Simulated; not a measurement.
An unnamed-code run: GaP with a change (uniaxial strain ε_zz = −0.50 %); PBE (unnamed code, PAW, without spin-orbit coupling).

Input:

Unnamed-code input:
```yaml
crystal:
  lattice:
    - [0, 2.7529925477, 2.739227585]
    - [2.7529925477, 0, 2.739227585]
    - [2.7529925477, 2.7529925477, 0]
  atoms:
    - { symbol: Ga, position: [0, 0, 0] }
    - { symbol: P, position: [0.25, 0.25, 0.25] }
basis: { ecutwfc: 420, ecutrho_ratio: 4, xc_grid: 2, fft_grid_basis: typed }
kpoints: { mp_grid: { grid: [10, 10, 10] } }
hamiltonian:
  xc: pbe
  dispersion: none
  pseudopotentials: { kind: paw }
scf: { occupations: { method: fermi_dirac, width: 0.05 }, convergence: { dr2_threshold: 0.0000000002 } }
relax: { f_tol: 0.005, max_steps: 50 }
output: { forces: true, stress: true }
checkpoint: { write: state.ck, write_every: 1000 }
```

Output:

```
Relaxation: its limit of steps is 50 (relax.max_steps)
WARN dft: RAYON_NUM_THREADS=1 ignored (pool sized by the plan → 1); use --threads N
Pseudopotentials: kind: paw
Pseudopotential: Ga, paw, valence charge 13
Pseudopotential: P, paw, valence charge 5
Functional definition: PBE
Crystal: 2 atoms, lattice volume = 41.521 Å³
Basis set: ecut = 420 eV, 869 PW (Γ), exchange–correlation on 54×54×54 points (8 copies of the dense FFT grid, shifted against one another)
Bands: 13, of which v1, the nominal top of the filled ones, is band 9 counted from 1 (8 counted from 0)
Symmetry: 8 space group operations
Space group: I-4m2 (ITA 119), of the structure as read, at distance tolerance 3.5e-5 Å
k-points: 102 of 1000 (time reversal used)
Initial density: superposition of atomic densities (neutral atoms: chi_scale 0, normalization atom), corrected by the library's trained network
Initial wavefunctions: pseudopotential atomic-orbital guess
Eigensolver: davidson
Functional: x = pbe(κ = 0.804, μ = 0.2195149727645171), c = pbe(β = 0.06672455060314922)
SCF iter   1: F=—  HF=-4539.559933 eV  |F-HF|=—  |Δ(HF+E_count)|=         —  Δρ=1.60e-3  dr2=1.52e-3  ethr=1.77e-3  ⟨swp⟩=6.2  Hψ=8666  notcnv=0
all-band conjugate gradients solve this SCF's bands
preconditioner: auto → none
SCF iter   2: F=—  HF=-4539.559111 eV  |F-HF|=—  |Δ(HF+E_count)|=   8.22e-4  Δρ=1.21e-3  dr2=4.37e-4  ethr=8.45e-6  ⟨swp⟩=2.2  Hψ=3283  notcnv=0
SCF iter   3: F=—  HF=-4539.558943 eV  |F-HF|=—  |Δ(HF+E_count)|=   1.68e-4  Δρ=3.64e-4  dr2=5.12e-5  ethr=2.43e-6  ⟨swp⟩=2.0  Hψ=2185  notcnv=0
SCF iter   4: F=—  HF=-4539.558991 eV  |F-HF|=—  |Δ(HF+E_count)|=   4.73e-5  Δρ=1.05e-4  dr2=3.68e-6  ethr=2.85e-7  ⟨swp⟩=3.0  Hψ=2279  notcnv=0
SCF iter   5: F=—  HF=-4539.558993 eV  |F-HF|=—  |Δ(HF+E_count)|=   2.41e-6  Δρ=2.95e-5  dr2=3.47e-7  ethr=2.05e-8  ⟨swp⟩=2.0  Hψ=2252  notcnv=0
SCF iter   6: F=—  HF=-4539.558995 eV  |F-HF|=—  |Δ(HF+E_count)|=   1.76e-6  Δρ=9.98e-6  dr2=2.45e-8  ethr=1.93e-9  ⟨swp⟩=2.0  Hψ=2264  notcnv=0
SCF iter   7: F=—  HF=-4539.558995 eV  |F-HF|=—  |Δ(HF+E_count)|=   3.06e-8  Δρ=2.53e-6  dr2=1.27e-9  ethr=1.36e-10  ⟨swp⟩=2.0  Hψ=2233  notcnv=0
SCF iter   8: F=-4539.558995 eV  HF=-4539.558995 eV  |F-HF|=4.46e-11  |Δ(HF+E_count)|=  7.29e-10  Δρ=4.22e-7  dr2=3.84e-11  ethr=1.11e-12  ⟨swp⟩=5.0  Hψ=4825  notcnv=0
SCF 1 converged in 8 iterations: F = -4539.558995 eV  dr2 = 3.84e-11
relax step   1: F+E_penalty+E_count = -4539.55899488 eV  Δ(F+E_penalty+E_count) = +0.000e0 eV  max|allowed force component| = 1.388e-16 eV/Å  Δτ_max = 0.0000 Å  (8 SCF iters, accepted)
the relaxation is at rest under the 8 symmetry operations that the run kept from its start: a minimum is not shown …
SCF converged after 8 iterations
Free energy (F): -4539.558995 eV
Harris-Foulkes:  -4539.558995 eV  (|F-HF|=4.46e-11)
Internal energy: -4539.558995 eV  (E = F + TS)
E sigma→0 (E₀):  -4539.558995 eV
Fermi energy:    7.548415 eV
--- Per-component energies (eV) ---
  E_band       = -62.863953
  E_kinetic    = 185.518266
  E_local      = -2217.398590  (includes V_loc(G=0)·N_el)
  E_nonlocal   = 458.821438
  E_hartree    = 1023.990358
  E_xc         = -130.383562
  E_vxc        = -118.505330  (∫ρ·V_xc dr)
  E_paw        = -2558.513375  (= ΣΔE_a)
  E_vpaw       = -419.280000  (= ΣTr[D̂ρ^β])
  E_aug_tail   = -0.000094  (compensation charges beyond the density's cutoff)
  E_ewald      = -1301.593436
  E_smearing   = -0.000000  (= −TS)
  E_closure    = -0.000000  (closes the sum)
  Σ components = -4539.558995   (vs F -4539.558995, Δ=0.00e0)
  [band-id]    e_kinetic+e_local+e_nonlocal+2·e_hartree+e_vxc+e_vpaw+e_augmentation_tail = -62.863594   (vs E_band -62.863953, Δ=3.59e-4)
--- Forces (eV/Å), atoms counted from 1 ---
  atom   1  Ga     0.00000000     0.00000000     0.00000000
  atom   2  P     -0.00000000     0.00000000    -0.00000000
  max |Σ_I F_I| component: 5.55e-17 eV/Å
--- Stress (GPa, compression-positive) ---
        0.275778       0.000000       0.000000
        0.000000       0.275778       0.000000
        0.000000       0.000000       0.638133
  P = ⅓ Tr σ = 0.3966 GPa (3.966 kbar)
  The stress holds the Pulay correction. Without it, at fixed plane waves, as pw.x and ABINIT print it: P = 0.3575 GPa
  The stress includes an estimate of the error left by incomplete SCF convergence (largest component -0.0001 GPa).
--- Band table ---
  band table: none
--- Relaxed structure (1 steps of the walk, 1 accepted, 0 SCFs on fresh bases) ---
  F+E_penalty+E_count = -4539.55899488 eV   max|allowed force component| = 1.388e-16 eV/Å
  atoms:
    - { symbol: Ga, position: [0.0, 0.0, 0.0] }
    - { symbol: P, position: [0.25, 0.25, 0.25] }
```

No phonon test of stability was made. The cell was made from GaP in the zinc blende structure (space group F-43m, No. 216) by this change: uniaxial strain ε_zz = −0.50 %.
